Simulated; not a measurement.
# PBE against PBEsol: C, uniaxial stress, 8 GPa tension along x

The parent structure is C in the diamond structure (space group Fd-3m, No. 227; a = 3.572 Å). Axes: x, y, z lie along the cube axes.

(Cell as relaxed with PBE.)

Levels (PAW, earlier PAW set): PBE (420 eV, scalar-relativistic without spin-orbit coupling); PBEsol (420 eV, scalar-relativistic without spin-orbit coupling).

Each level relaxes its own structure.

| base | PBE | PBEsol |
|---|---|---|
| volume per atom | 5.70 Å³ | 5.61 Å³ |
| lattice parameter a | 357.2 pm | 355.4 pm |
| band gap | 4.13 eV | 4.04 eV |

It is then changed as follows: uniaxial stress, 8 GPa tension along x; all other stress components relax to zero.

```json
[
 {"quantity": "valley order (the lowest conduction-band minima on the path, energy above the VBM, named in the base's zone)", "PBE": "a point along [010], about 1.3 Å⁻¹ from Γ 4.01 eV; a point along [100], about 1.3 Å⁻¹ from Γ 4.21 eV", "PBEsol": "a point along [010], about 1.3 Å⁻¹ from Γ 3.91 eV; a point along [100], about 1.3 Å⁻¹ from Γ 4.12 eV"},
 {"quantity": "mean lateral Poisson ratio", "PBE": "0.10", "PBEsol": "0.11"}
]
```

Both order the valleys alike. Neither level is exact; PBEsol is the comparison here, not a measurement.

Load acts through the strain it causes; cell and atoms are relaxed under it. Beyond what the load breaks, stability against distortions was not tested.
